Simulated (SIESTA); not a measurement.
Worked example: self-consistent single point of Cu (Fm-3m, 1 atom in the cell) in SIESTA.

Computed with GGA PBE, numerical atomic orbitals DZP, PseudoDojo PBE standard norm-conserving potentials (rewritten from UPF to PSML) run with SIESTA 5.4.2.

The change in words: lattice scaled by 0.98. Reference geometry:
```
CELL_PARAMETERS angstrom
      0.00000     1.80660     1.80660
      1.80660     0.00000     1.80660
      1.80660     1.80660     0.00000
ATOMIC_POSITIONS crystal
  Cu 0.00000 0.00000 0.00000
```

Reference input (self-consistent single point, DFT, GGA PBE, numerical atomic orbitals DZP, PseudoDojo PBE standard norm-conserving potentials (rewritten from UPF to PSML)): XC.functional = GGA; XC.authors = PBE; potentials = PseudoDojo PBE standard; PAO.BasisSize = DZP; PAO.EnergyShift = 0.01 Ry; MeshCutoff = 350 Ry; kgrid.MonkhorstPack = 16 16 16; OccupationFunction = FD; ElectronicTemperature = 136 meV; MaxSCFIterations = 150; SCF.Mixer.Method = Broyden; SCF.Mixer.Weight = 0.1. This run's input differs from it in these lines:

```diff
@@ -11,5 +11,5 @@
 %block LatticeVectors
-     0.000000000    1.806602000    1.806602000
-     1.806602000    0.000000000    1.806602000
-     1.806602000    1.806602000    0.000000000
+     0.000000000    1.770470000    1.770470000
+     1.770470000    0.000000000    1.770470000
+     1.770470000    1.770470000    0.000000000
 %endblock LatticeVectors
```

Output, abridged:

```
        iscf     Eharris(eV)        E_KS(eV)     FreeEng(eV)     dDmax    Ef(eV) dHmax(eV)
   scf:    1    -5119.072640    -5146.078210    -5146.127764  0.946767  3.958617 25.081207
   scf:    2    -5158.177654    -5152.539768    -5152.576546  0.421072  2.408882 17.318700
   scf:    3    -5160.119580    -5158.323205    -5158.340959  0.661623 -0.495303  0.191473
   scf:    4    -5158.323698    -5158.323455    -5158.341253  0.004698 -0.514162  0.169007
   scf:    5    -5158.324455    -5158.323991    -5158.341929  0.014957 -0.572698  0.098976
   [... 11 lines left out ...]
   scf:   17    -5158.324116    -5158.324116    -5158.342232  0.000018 -0.657264  0.001088
   scf:   18    -5158.324117    -5158.324116    -5158.342232  0.000014 -0.657267  0.000933
   scf:   19    -5158.324117    -5158.324117    -5158.342232  0.000011 -0.657269  0.000811
   scf:   20    -5158.324117    -5158.324117    -5158.342232  0.000009 -0.657271  0.000712
SCF Convergence by DM+H criterion
max |DM_out - DM_in|         :     0.0000090806
max |H_out - H_in|      (eV) :     0.0007117195
SCF cycle converged after 20 iterations

Using DM_out to compute the final energy and forces

siesta: E_KS(eV) =            -5158.3241

siesta: E_KS - E_eggbox =     -5158.3241

siesta: Atomic forces (eV/Ang):
     1    0.000000    0.000000   -0.000000
   Tot    0.000000    0.000000   -0.000000
   Max    0.000000
   Res    0.000000    sqrt( Sum f_i^2 / 3N )
   Max    0.000000    constrained

Stress tensor Voigt[x,y,z,yz,xz,xy] (kbar):      -58.19      -58.19      -58.19       -0.88       -0.88       -0.88
(Free)E + p*V (eV/cell)    -5157.9391
Target enthalpy (eV/cell)    -5158.3422

siesta: Program's energy decomposition (eV):
siesta: FreeEng =     -5158.342232

siesta: Stress tensor (static) (eV/Ang**3):
siesta:    -0.036319   -0.000546   -0.000546
siesta:    -0.000546   -0.036319   -0.000546
siesta:    -0.000546   -0.000546   -0.036319

siesta: Cell volume =         11.099303 Ang**3

siesta: Pressure (static):
siesta:                Solid            Molecule  Units
siesta:           0.00039556          0.00039556  Ry/Bohr**3
siesta:           0.03631881          0.03631881  eV/Ang**3
siesta:          58.18914295         58.18914295  kBar
```

The run converged in 20 iterations. Against the reference run the free energy goes up by 9.4 meV/atom and the pressure goes from -0.86 to 5.82 GPa.

The starting cell comes from a database of computed structures (which also holds hypothetical and non-ambient phases and stackings), without a prior relaxation at this level. Its lattice was rescaled by a random factor within 2.5 % of one. For this run, on top of that: lattice scaled by 0.98. Spin polarisation is off. Values carry the incompleteness of an atom-centred basis. With a pressure of about 6 GPa the cell is away from its equilibrium volume at this level.
